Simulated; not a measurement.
Given:

```xyz
2
Lattice="-0.0572 1.8197 1.8197 1.8197 -0.0572 1.8197 1.8197 1.8197 -0.0572" Properties=species:S:1:pos:R:3 pbc="T T T"
B     -0.0006    -0.0006    -0.0006
N      0.8961     0.8961     0.8961
```

These are r2SCAN, rigid bands (plane waves, PAW, scalar-relativistic) values and carry that method's errors. Condition of this run: biaxial stress in (111) of -36 GPa (compression positive) (the target of the relaxation). Geometry: cell and atoms relaxed with PBEsol, then loaded as said.

### Question
What is the plain mean of the three principal conductivity effective masses of dilute holes at 300 K?

### Answer
1.09 mₑ as the plain mean of the three principal masses. They differ strongly under this load, so the harmonic mean, which sets the direction-averaged conductivity, is clearly lower.

### Question
What conductivity effective mass do dilute electrons have at 300 K?

### Answer
0.39 mₑ.

### Question
And the band gap?

### Answer
4.77 eV at this level; semilocal functionals usually fall short of the measured gap.

Rigid bands, one relaxation time for all states, no polarons. Spin-orbit coupling is left out. Geometry: cell and atoms relaxed with PBEsol.
